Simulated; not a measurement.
```yaml
crystal:
  lattice:
    - [7.73486, -0.00220, -0.11746]
    - [0.00005, 5.47012, -0.09551]
    - [1.18751, 1.31708, 27.82025]
  atoms:
    - { symbol: Si, position: [0.62398, 0.41210, 0.10475] }
    - { symbol: Si, position: [0.12000, 0.39860, 0.10707] }
    - { symbol: Si, position: [0.87323, 0.15612, 0.09965] }
    - { symbol: Si, position: [0.37204, 0.16900, 0.11250] }
    - { symbol: Si, position: [0.87765, 0.88347, 0.03247] }
    - { symbol: Si, position: [0.35057, 0.94259, 0.04518] }
    - { symbol: Si, position: [0.13663, 0.65127, 0.03783] }
    - { symbol: Si, position: [0.60610, 0.69270, 0.04016] }
    - { symbol: Si, position: [0.10747, 0.38936, 0.24342] }
    - { symbol: Si, position: [0.60846, 0.38462, 0.24443] }
    - { symbol: Si, position: [0.35701, 0.13724, 0.24631] }
    - { symbol: Si, position: [0.85877, 0.13764, 0.24159] }
    - { symbol: Si, position: [0.36676, 0.89169, 0.17796] }
    - { symbol: Si, position: [0.86171, 0.90141, 0.17140] }
    - { symbol: Si, position: [0.61709, 0.64251, 0.17511] }
    - { symbol: Si, position: [0.11170, 0.65480, 0.17417] }
    - { symbol: Si, position: [0.59213, 0.37136, 0.38210] }
    - { symbol: Si, position: [0.09739, 0.35917, 0.38308] }
    - { symbol: Si, position: [0.84243, 0.12209, 0.37928] }
    - { symbol: Si, position: [0.34748, 0.11291, 0.38573] }
    - { symbol: Si, position: [0.85225, 0.87659, 0.31097] }
    - { symbol: Si, position: [0.35051, 0.87608, 0.31566] }
    - { symbol: Si, position: [0.10186, 0.62453, 0.31379] }
    - { symbol: Si, position: [0.60083, 0.62921, 0.31276] }
    - { symbol: Si, position: [0.07259, 0.36294, 0.51943] }
    - { symbol: Si, position: [0.60250, 0.32238, 0.51703] }
    - { symbol: Si, position: [0.33140, 0.13001, 0.52477] }
    - { symbol: Si, position: [0.85797, 0.07216, 0.51216] }
    - { symbol: Si, position: [0.33566, 0.85816, 0.45747] }
    - { symbol: Si, position: [0.83712, 0.84553, 0.44484] }
    - { symbol: Si, position: [0.58496, 0.60246, 0.45235] }
    - { symbol: Si, position: [0.08899, 0.61543, 0.45016] }
    - { symbol: Mg, position: [0.12483, 0.29026, 0.63971] }
    - { symbol: Mg, position: [0.43307, 0.93289, 0.64474] }
    - { symbol: Mg, position: [0.77107, 0.62362, 0.65080] }
    - { symbol: Mg, position: [0.07072, 0.82553, 0.58243] }
    - { symbol: Mg, position: [0.48412, 0.50523, 0.59558] }
    - { symbol: Mg, position: [0.74866, 0.08874, 0.59793] }
    - { symbol: Mg, position: [0.77266, 0.59956, 0.75343] }
    - { symbol: Mg, position: [0.10658, 0.26008, 0.75099] }
    - { symbol: Mg, position: [0.44150, 0.92385, 0.75209] }
    - { symbol: Mg, position: [0.77771, 0.10724, 0.69966] }
    - { symbol: Mg, position: [0.11249, 0.76707, 0.69681] }
    - { symbol: Mg, position: [0.44530, 0.43145, 0.69943] }
    - { symbol: Mg, position: [0.43110, 0.90730, 0.85762] }
    - { symbol: Mg, position: [0.76364, 0.58277, 0.85787] }
    - { symbol: Mg, position: [0.09611, 0.24728, 0.86045] }
    - { symbol: Mg, position: [0.43625, 0.41481, 0.80382] }
    - { symbol: Mg, position: [0.76727, 0.09041, 0.80518] }
    - { symbol: Mg, position: [0.10203, 0.75430, 0.80624] }
    - { symbol: Mg, position: [0.13792, 0.18855, 0.97488] }
    - { symbol: Mg, position: [0.46008, 0.92561, 0.95942] }
    - { symbol: Mg, position: [0.72491, 0.50876, 0.96177] }
    - { symbol: Mg, position: [0.08400, 0.72390, 0.91752] }
    - { symbol: Mg, position: [0.43784, 0.39108, 0.90645] }
    - { symbol: Mg, position: [0.77570, 0.08145, 0.91255] }
    - { symbol: O, position: [0.28307, 0.04307, 0.58505] }
    - { symbol: O, position: [0.61857, 0.79196, 0.60545] }
    - { symbol: O, position: [0.03672, 0.46955, 0.57662] }
    - { symbol: O, position: [0.94790, 0.95033, 0.64385] }
    - { symbol: O, position: [0.29196, 0.59156, 0.64683] }
    - { symbol: O, position: [0.62155, 0.28978, 0.64721] }
    - { symbol: O, position: [0.94749, 0.44245, 0.69512] }
    - { symbol: O, position: [0.27624, 0.09569, 0.69626] }
    - { symbol: O, position: [0.61371, 0.77090, 0.70379] }
    - { symbol: O, position: [0.60689, 0.26173, 0.75121] }
    - { symbol: O, position: [0.94135, 0.93278, 0.75216] }
    - { symbol: O, position: [0.27240, 0.58943, 0.75291] }
    - { symbol: O, position: [0.60189, 0.75250, 0.80606] }
    - { symbol: O, position: [0.93639, 0.42485, 0.80435] }
    - { symbol: O, position: [0.26733, 0.08153, 0.80512] }
    - { symbol: O, position: [0.26127, 0.57203, 0.86215] }
    - { symbol: O, position: [0.59508, 0.24356, 0.85348] }
    - { symbol: O, position: [0.93246, 0.91852, 0.86103] }
    - { symbol: O, position: [0.26073, 0.06404, 0.91344] }
    - { symbol: O, position: [0.58729, 0.72481, 0.91009] }
    - { symbol: O, position: [0.91678, 0.42273, 0.91046] }
    - { symbol: O, position: [0.92567, 0.97122, 0.97226] }
    - { symbol: O, position: [0.17246, 0.54457, 0.98062] }
    - { symbol: O, position: [0.59014, 0.22243, 0.95180] }
```

The first 32 atoms are the substrate (Si), the rest the film (MgO-rs).

Method: PBE (plane waves to 420 eV, PAW). No spin–orbit coupling; PBE gaps are too small against experiment. Its k-point mesh 3×4×1, Fermi–Dirac width 0.05 eV.

### Question
Describe the structure and the bonding at the interfaces, and say whether the stack keeps a magnetic moment.

### Answer
A periodic stack without vacuum, rock-salt MgO (1 1 0) on silicon (1 1 0) (film strained to the substrate, faces as cut): substrate slab Si32, film Mg24O24, surface cells [[0, 2], [-1, 0]] and [[-1, 2], [-1, -1]], film strained by +5.0 and +5.0 %, faces Si/Si and MgO/MgO as cut (like faces can put a slab off its formula).
The interface area is 42.3 Å² and the period is 27.85 Å. The gaps between the outermost planes at the two interfaces is 1.44 and 1.44 Å, the Mg–Si contacts across the interfaces within 1.22 times the sum of covalent radii comes out as 10, mean 2.77 Å and the O–Si contacts across the interfaces within 1.22 times the sum of covalent radii is 4, mean 1.75 Å. The spin-polarised check at this geometry comes out as falls back to no moment.
